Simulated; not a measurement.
Consider a periodic stack without vacuum, hcp Sc (0 0 1) on beta Ga2O3 (0 1 0) (film strained to the substrate, started from cuts of the bulks and a machine-learned relaxation; slabs Ga40O60 and Sc28, which can lie off the formulas): substrate slab Ga40O60, film Sc28, surface cells [[0, -1], [1, 0]] and [[1, -1], [4, 3]], film strained by +2.2 and +4.1 %, outermost planes GaO/GaO and Sc/Sc as cut, which need not be the usual terminations and can put a slab off its formula. Its start:

```xyz
128
Lattice="5.8773 0.0000 0.0462 2.9486 12.1009 0.0698 -2.7309 -5.9461 25.2344" Properties=species:S:1:pos:R:3 pbc="T T T"
Ga     7.3528    11.2065     2.2575
Ga     3.0301     7.6706     1.0103
Ga     4.3266    10.4256     1.0276
Ga     5.9508     8.0436     2.6617
O      3.0944    10.2210     2.5114
O      7.4391     8.0618    -2.0542
O      5.8113    10.0958     2.5431
O      4.9234     8.1743     1.0533
O      3.0949     6.3098     2.3947
O      4.7114    -0.7210    -2.1020
Ga     5.6896     5.2413     0.7656
Ga     1.2956     1.0472     1.9937
Ga     2.8283     4.3415     2.3255
Ga     4.3041     1.3751     1.1280
O      2.6908     4.4591     0.3678
O      5.6022     2.1064     2.4047
O      4.7378     2.4802    -2.1223
O      2.7508     2.3404     1.9007
O      1.8181     1.0304    -2.1209
O      6.0126     6.0879     2.4310
Ga     4.4183    -1.0095     5.4302
Ga     2.9757     7.2232     4.0041
Ga     4.3780    10.3606     4.0257
Ga     5.9589     8.0120     5.6062
O      3.1284    10.2332     5.5204
O      7.2216     8.0971     4.1047
O      5.7691    10.0860     5.5590
O      4.5627     8.2358     4.0734
O      3.0035     6.1676     5.5408
O      4.3760     0.0726     3.9294
Ga     5.8966     5.0068     3.9423
Ga     1.5326     1.1563     5.3781
Ga     2.8690     4.2217     5.4756
Ga     4.6218     1.9975     4.0514
O      1.6869     4.1955     3.8889
O      5.7984     2.0755     5.5489
O      4.2893     4.0040     3.8702
O      3.1144     2.1883     5.4428
O      1.5139     0.2119     3.7921
O      5.8374     6.0365     5.5115
Ga     4.3661    -1.0370     8.5409
Ga     2.9284     7.1947     7.1036
Ga     4.3255    10.2701     7.0628
Ga     5.9111     7.9810     8.6554
O      0.1335    -1.8922     8.5039
O      7.1592     8.0502     7.1384
O      5.7214    10.0474     8.6330
O      4.5221     8.2117     7.0889
O      2.9141     6.1454     8.6381
O      4.3703     0.0184     7.0013
Ga     5.8546     5.0058     7.0656
Ga     1.4432     1.1329     8.5140
Ga     2.7763     4.1992     8.5623
Ga     4.5075     1.9693     7.0270
O      1.6244     4.1548     6.9990
O      5.6926     2.0207     8.5557
O      4.2587     3.9986     7.0239
O      3.0303     2.1525     8.5475
O      1.5323     0.1296     6.9532
O      5.7413     6.0223     8.6258
Ga     4.3084    -1.0692    11.6264
Ga     2.8694     7.1569    10.2230
Ga     1.3326    -1.8631    10.0555
Ga     5.8492     7.9012    11.7168
O      0.0632    -1.9357    11.5321
O      7.0999     8.0025    10.2009
O      2.7121    -2.0676    11.6106
O      4.4699     8.1627    10.1679
O      2.8773     6.0847    11.7407
O      4.2866     0.0157    10.0892
Ga     5.7075     4.9895    10.1914
Ga     1.3674     1.1537    11.6243
Ga     2.5368     4.2029    11.6062
Ga     4.4398     1.9680    10.0351
O      1.4630     4.1027    10.0428
O     -0.2540     2.0443    11.5319
O      4.1227     3.9721    10.1225
O      2.9366     2.2082    11.7248
O      1.4574     0.1170    10.0778
O      5.7040     5.9236    11.7937
Ga     3.6899    -1.2764    14.5864
Ga     2.8487     7.0150    13.4944
Ga     1.2302    -1.8933    13.0652
Ga     5.8400     8.0166    14.7843
O     -0.9059    -1.0794    16.0376
O      1.2121     8.0014    13.2116
O      2.7845    -1.2510    17.7515
O      4.4081     8.1302    13.1873
O      1.8092     7.3186    17.9252
O      4.4095    -0.0343    13.2088
Ga     5.7155     5.0859    13.5661
Ga     2.0271     0.6347    14.8753
Ga     2.1407     4.9127    14.9094
Ga     4.3891     1.8907    13.0284
O      1.4978     4.0851    13.2276
O     -0.6070     1.8969    16.2897
O      4.6412     3.4772    13.9819
O      3.0960     2.6067    17.5726
O      1.3877     0.1243    13.1685
O      4.4673     5.3868    17.6126
Sc     1.0508    -1.3817    16.5327
Sc     3.8405     0.5608    16.9157
Sc     1.2319     2.4646    16.6073
Sc     4.2388     3.6478    16.0109
Sc     6.3847     6.0169    16.7129
Sc     3.5310     7.1161    16.5073
Sc     3.9685    -2.8333    16.8769
Sc     2.8813    -1.3461    19.7102
Sc     0.0680     0.5874    19.1739
Sc     2.6793     2.4371    19.4854
Sc     5.4660     3.9587    19.0469
Sc     2.7877     5.6410    19.0417
Sc     5.8445     7.2822    19.3187
Sc    -0.0290    -3.3016    19.1885
Sc     0.1886    -1.3990    21.6295
Sc     3.7429     0.7414    21.7227
Sc     0.7572     1.9746    22.0026
Sc     3.9650     3.8931    21.9616
Sc     0.9647     5.4210    21.9264
Sc     0.9217    -4.8543    21.8555
Sc     3.8714    -3.5172    21.8601
Sc     2.5348    -1.4545    23.5113
Sc    -0.4604     0.0856    24.3507
Sc     2.8544     2.0116    24.4461
Sc     5.6185     3.6915    24.4623
Sc     3.0604     5.6667    24.4203
Sc     3.0585    -5.0452    24.2986
Sc     0.0111    -3.2095    24.6158
```

The start was prepared with a machine-learned potential, and the result is one local minimum, with the in-plane cell held and forces under 0.04 eV/Å; the film can end far from its bulk form.

All values below come from PBE (plane waves to 420 eV, PAW). Spin–orbit coupling is left out; the runs are not spin-polarised; PBE gaps are too small against experiment. Its k-point mesh 5×2×1, Fermi–Dirac width 0.05 eV.

Task: Predict the relaxed interface.

Result: 
```
Item                                                                                          Value
--------------------------------------------------------------------------------  -----------------
interface area                                                                              71.1 Å²
period                                                                                      25.32 Å
heights between the outermost atoms of the two slabs at the two interfaces        -1.54 and -2.39 Å
O–Sc contacts across the interfaces within 1.22 times the sum of covalent radii     52, mean 2.18 Å
Ga–Sc contacts across the interfaces within 1.22 times the sum of covalent radii    38, mean 3.05 Å
```

A negative height means that the two slabs interpenetrate: some atoms of one lie past the outermost atoms of the other.
